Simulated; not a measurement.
A computed series for MgS: response to strain

Consider MgS in the rock salt structure (space group Fm-3m, No. 225; a = 5.2297 Å). Axes: x, y, z lie along the cube axes.

Strains are applied to the cell and any free atomic positions relax; under biaxial strain the out-of-plane vector relaxes too.

Level of theory: plane-wave PAW DFT at the PBE level (unnamed code 420 eV), no SOC.

Notes on the quantities. energy relative to the base: free energy F.

```tsv
case	band gap	gap character	shortest interatomic distance	energy relative to the base
base	2.76 eV	indirect, Γ → X	261.5 pm	0 meV/atom
biaxial strain −4.53 %, plane normal [001], relaxed out of plane	…	indirect, Γ → X	249.6 pm	…
biaxial strain +2.37 %, plane normal [110], relaxed out of plane	2.52 eV	indirect, Γ → T	263.1 pm	+9.7 meV/atom
isotropic strain −0.69 %	2.80 eV	indirect, Γ → X	259.7 pm	+1.8 meV/atom
uniaxial strain ε_yy = −4.26 %	2.65 eV	indirect, Γ → M	250.3 pm	+17 meV/atom
```

Task: Fill in the withheld entries from the trend.

Result: 
- biaxial strain −4.53 %, plane normal [001], relaxed out of plane, band gap: 2.63 eV
- biaxial strain −4.53 %, plane normal [001], relaxed out of plane, energy relative to the base: +43 meV/atom

A biaxial case was relaxed in a doubled cell and then solved in the primitive one. No phonon test of stability was made. The base started in P3_121 and relaxed to Fm-3m at this level. k-point labels follow each cell's own Brillouin zone.
